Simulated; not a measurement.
For GeTe (Fm-3m, No. 225, 2 atoms in the cell; start COD 1539475), PBE (plane waves, PAW) gives:

| Item | Result |
|---|---|
| lattice constant a | 6.013 Å |
| cohesive energy | 3.15 eV/atom |

Task: What does r²SCAN+rVV10 (plane waves, PAW) give for the same quantities?

Result: 
- lattice constant a: 5.942 Å (decreases by 1.2 %)
- cohesive energy: 3.30 eV/atom (increases by 0.15 eV/atom)

Changes are worked out from the printed values.

Unless a cell is named, each level is at its own relaxed cell (PBE 27.18, r²SCAN+rVV10 26.22 Å³/atom).

Levels without +SOC leave out spin–orbit coupling, which shifts energies and cells of such heavy elements.

Caveats: the relaxation could not lower the start's symmetry, so the cell can be a saddle point above a distorted one (PBE, r²SCAN+rVV10). The program's density-functional and Hartree–Fock values are scalar-relativistic unless marked +SOC, with PAW data made under PBE.
